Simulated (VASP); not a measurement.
## ZnF2: transverse stress against strain

ZnF2 (rutile, P4_2/mnm, 11.660 Å³/atom and stress up to 0.24 GPa in the relaxed cell, c along z) under a strain ε along c (axis z), the other axes held. PBEsol in VASP (plane waves, PAW), 600 eV, 8×8×10 Γ-centred mesh, Gaussian smearing 0.05 eV; ions are relaxed, or left where forces stay under 0.02 eV/Å, within the symmetry of each cell. Stress is positive for a compressed cell.

Here s stands for strain and y for stress xx.

```csv
strain (%),stress xx (GPa)
-3.00,?
-1.50,1.35
-1.00,0.86
0.00,-0.15
1.50,-1.47
```

**Question.** Fit y against s with a straight line, and predict the withheld value at s = -3.00.

**Answer.** Means: s -0.25000, y 0.148. About the means, the sum of products is -4.9425 and the sum of squares of s is 5.2500; the slope is their ratio. Least squares gives y = -0.088 - 0.9414·s. Residuals (row less fit): 0.026, 0.007, -0.062, 0.030; standard error 0.052 (degrees of freedom: 2). The slope gives the elastic constant C13 = 94 ± 2 GPa (± standard error of the fit, which holds the terms cut off). At the withheld row, y = -0.088 - 0.9414 × (-3.0) = 2.736 GPa. The calculation gives 2.94 GPa, 0.204 GPa above the prediction (4.6 % of the range of y in the table). The row lies outside the fitted rows, so this is an extrapolation. From the scatter of the fitted rows alone, a prediction at this place has a standard error of 0.086 GPa, so the miss is 2.4 times that.

A polynomial of degree 2 through the 9 other runs of the series gives 2.95 there, so most of the miss is curvature that the fit leaves out. Rows are the converged runs of the series near zero and its far end, less any whose ions stayed unrelaxed beside relaxed ones; series whose fitted rows scatter by over a few per cent of the range, as at a crossing or softening among them, aren't shown in this form. Most that stay on the fit to the last digits aren't either.
